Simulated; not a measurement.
Response to strain in KCl

Base system: KCl in the rock salt structure (space group Fm-3m, No. 225).

```
KCl
1.0
    0.00000     3.19072     3.19072
    3.19072     0.00000     3.19072
    3.19072     3.19072     0.00000
K Cl
1 1
Direct
  0.00000   0.00000   0.00000
  0.50000   0.50000   0.50000
```

Cartesian axes are those of the cell as printed.

Strains are applied to the cell and any free atomic positions relax; under biaxial strain the out-of-plane vector relaxes too.

Computed with PBE (PAW; 420 eV plane waves; no spin-orbit coupling).

Notes on the quantities. energy relative to the base: free energy F.

| biaxial strain, plane normal [111], relaxed out of plane (%) | energy relative to the base (meV/atom) |
|---|---|
| 0 | 0.0 |
| 0.42 | ? |
| 0.83 | 0.4 |
| 1.25 | 0.8 |
| 1.67 | 1.4 |
| 2.08 | 2.2 |
| 2.5 | 3.1 |

**Question.** Fit ΔE = Aε² + Bε³ (ε in %) to the rows shown and predict the withheld row.

**Answer.** Least squares on the printed values gives A = 0.540 and B = -0.018 meV/atom (largest residual 0.0 meV/atom); this predicts 0.1 meV/atom, and the run gives 0.1 meV/atom, in agreement.

No phonon test of stability was made.
